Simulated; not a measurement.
How the smallest direct gap on the k points sampled of rock-salt LaN moves with the method

No measured value is used here.

| level (code) | value (eV) | cell (Å³/atom) |
|---|---|---|
| BLYP | 0.07 | 18.66 |
| r²SCAN | 0.21 | 18.66 |
| r²SCAN+SOC | 0.12 | 18.66 |
| B3LYP (VWN-RPA form) | ___ | 18.66 |
| HSE06 | 0.79 | 18.66 |
| HSE06+SOC | 0.65 | 18.66 |
| PBE0 | 1.46 | 18.66 |
| PBE0+SOC | ___ | 18.66 |
| Hartree–Fock | ___ | 18.66 |

Question: What belongs in the gaps?

Answer: 
- B3LYP (VWN-RPA form), value (eV): 1.28
- PBE0+SOC, value (eV): 1.32
- Hartree–Fock, value (eV): 6.94

Computed values are for a static lattice. Levels without +SOC have no spin–orbit coupling; where heavier elements are present it shifts gaps, mostly down, and can invert bands.  Values are at the measured cell; r²SCAN+SOC at the level's own relaxed cell. Cutoffs and k meshes differ between the levels. The program's density-functional and Hartree–Fock values are scalar-relativistic unless marked +SOC, with PAW data made under PBE.
